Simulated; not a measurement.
Consider the following.

```
CELL_PARAMETERS angstrom
      0.00000     2.42914     2.03146
      2.42914     0.00000     2.03146
      2.42914     2.42914     0.00000
ATOMIC_POSITIONS crystal
  Ga 0.00000 0.00000 0.00000
  N  0.25000 0.25000 0.25000
```

Level of theory: PBE with spin-orbit coupling, rigid bands (plane waves, PAW). Condition of this run: biaxial stress in (001) of -16 GPa (compression positive) (the target of the relaxation). Geometry: cell and atoms relaxed with PBEsol, then loaded as said.

Task: What conductivity effective mass do dilute electrons have at 300 K?

Result: 0.147 (x), 0.147 (y), 0.107 (z) mₑ.

Task: What conductivity effective mass do dilute holes have at 300 K?

Result: 1.03 (x), 1.03 (y), 0.173 (z) mₑ.

Task: And the band gap?

Result: 0.94 eV at this level; semilocal functionals usually fall short of the measured gap.

Rigid bands, one relaxation time for all states, no polarons. Geometry: cell and atoms relaxed with PBEsol.
